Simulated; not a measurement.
# Defect calculation: C vacancy + C vacancy + In interstitial in diamond

Computed with PBE, PAW (plane waves to 420 eV). The supercell holds 216 host sites (3×3×3 repeats of the unit cell), with a 2×2×2 shifted k-point sampling for the final energies. Site at the start: a built cluster, 1.5 Å across. Finite-size correction: monopole term and site-potential alignment. Dielectric constants: PBE linear response of the host. Host gap at this level: 4.13 eV. Finite-size and sampling errors can reach tenths of an eV here. PBE underestimates the host's gap, which shifts levels and can delocalise carriers. Spin–orbit coupling is left out, which matters for these heavy elements. Each state is the lowest found from its start.

Formation energies E_f are given with the Fermi level at the valence-band maximum. Chemical conditions: host crystal and elements as references (Δμ(C) = 0.14 eV, Δμ(In) = 0.00 eV; In taken from its element, since no compound that bounds it was computed at this level; only phases computed here count, gases as isolated molecules at 0 K). Reference phases: C: graphite, In: tetragonal indium.

In every state indium sits midway between the two emptied carbon sites, 0.77 Å from each (the split-vacancy structure).

| charge | moment (μB) | point group | largest move off a lattice site (Å) | image correction with alignment (eV) | E_f, host crystal and elements as references (eV) | above the lowest spin state (eV) |
|---|---|---|---|---|---|---|
| +1 | 0.0 | D3d | 0.19 | 0.37 | 9.71 | 0.00 |
| +1 | not spin-polarised | D3d | 0.19 | 0.37 | 9.71 | 0.00 |
| 0† | 1.0 | – | 0.19 | 0.00 | 10.71 | 0.00 |
| −1 | 2.0 | D3d | 0.19 | 0.19 | 12.62 | 0.00 |
| −1† | not spin-polarised | – | 0.19 | 0.19 | – | 0.21 |

† Not settled in this cell, so no level is given: charge 0: a level filled in part.

Point groups are those of the whole cell at tolerances of 0.03 and 0.1 Å ("near" where only the looser one holds); none is given for unsettled states.

Starting moments that weren't kept: charge +1 began with 2 μB and ended with 0.0.
